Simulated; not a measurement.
Starting structure for the (110) surface of silicon, Ge on one of 2 atoms under the surface, Cl on every dangling bond (bottom of the slab: built like the top, H on every dangling bond, free).

```xyz
20
Lattice="3.8679 0.0000 0.0000 0.0000 5.4700 0.0000 0.0000 0.0000 33.0000" Properties=species:S:1:pos:R:3 pbc="T T T"
Si     0.0000     0.0000     9.3601
Si     1.9339     4.1025     9.3601
Si     1.9339     2.7350    11.2940
Si     0.0000     1.3675    11.2940
Si     0.0000     0.0000    13.2280
Si     1.9339     4.1025    13.2280
Si     1.9339     2.7350    15.1619
Si     0.0000     1.3675    15.1619
Si     0.0000     0.0000    17.0958
Si     1.9339     4.1025    17.0958
Si     1.9339     2.7350    19.0298
Si     0.0000     1.3675    19.0298
Ge     0.0000     0.0000    20.9637
Si     1.9339     4.1025    20.9637
Si     1.9339     2.7350    22.8977
Si     0.0000     1.3675    22.8977
H      0.0000     0.8545     8.1517
H      1.9339     3.2480     8.1517
Cl     1.9339     3.5905    24.8483
Cl     0.0000     0.5120    24.8483
```

The numbers are results of PBE (plane waves to 420 eV, PAW), not measurements.

Slab: 20 atoms, 16.7 Å thick at the start with caps and adatoms; k 7x5x1, smearing 0.025 eV, dipole-corrected; 4 atoms held, the rest relaxed; start symmetry kept, larger cells not searched; no spin, no spin-orbit, no U. Held atoms (counted from 1): 7, 8, 9, 10.

### Question
Which atoms move most when this structure relaxes, how far, and what energy is gained?

### Answer
the energy falls by 0.19 eV; like top atoms buckled by 0.4 Å. In PBE it is, or lies within 0.01 eV a 1x1 cell of, the lowest of the 3 structures of its composition computed so far; subsurface sites and larger cells were not tried. Moves over a fifth of the largest (Å, atoms counted from 1):

```
atom    Δx    Δy     Δz
----  ----  ----  -----
Cl20  0.00  0.35   0.11
Cl19  0.00  0.22  -0.27
Si16  0.00  0.07   0.07
```

Path of the relaxation:

| step | E − E_final (eV) | largest force component (eV/Å) |
|---|---|---|
| 1 | 0.188 | 1.218 |
| 2 | 0.075 | 0.450 |
| 4 | 0.012 | 0.047 |
| 5 | 0.010 | 0.085 |
| 6 | 0.008 | 0.080 |
| 7 | 0.002 | 0.104 |
| 9 | 0.000 | 0.006 |
| 10 | 0.000 | 0.006 |
